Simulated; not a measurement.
The reference is TiNi in the orthorhombic B33 structure (CrB type, Cmcm), a computed cell and not the observed B2 or B19′ phase (4 atoms a cell; not spin-polarised; relaxed with 0.1 eV smearing).

```
CELL_PARAMETERS angstrom
      2.88426     0.00000     0.00003
      0.00000     3.97343     0.00000
     -1.44117     0.00000     4.64052
ATOMIC_POSITIONS crystal
  Ti 0.64336 0.75000 0.78684
  Ti 0.35664 0.25000 0.21316
  Ni 0.91552 0.75000 0.33094
  Ni 0.08448 0.25000 0.66906
```

Cartesian axes are those of the cell as printed.

All numbers come from PBEsol (plane waves to 420 eV, PAW, spin-orbit coupling left out).

It is then changed as follows: the cell is scaled by 0.9896 in all directions, atoms relaxed at fixed cell.

Stress of the strained cell less that of the base (GPa, compression positive):
```
    5.0     0.0     0.0
    0.0     6.2     0.0
    0.0     0.0     5.9
```

Problem. Which secant stiffness values (nonlinear terms included at this strain) does this give?

Solution. With tension counted positive, B = −ΔP/(ΔV/V₀) with ΔV/V₀ = -0.0309: B (at held cell shape, above the free-shape value) ≈ 180 GPa.

As a check, the harmonic strain energy ½ V₀ σ:ε is 7.4 meV/atom; the computed energy rise is 7.1 meV/atom.

The k-mesh was thinned below the usual density for a cell of low symmetry. Each relaxation kept the symmetry of its starting cell; stability was not tested. No spin polarisation for TiNi.

The program is a code for electronic structure.
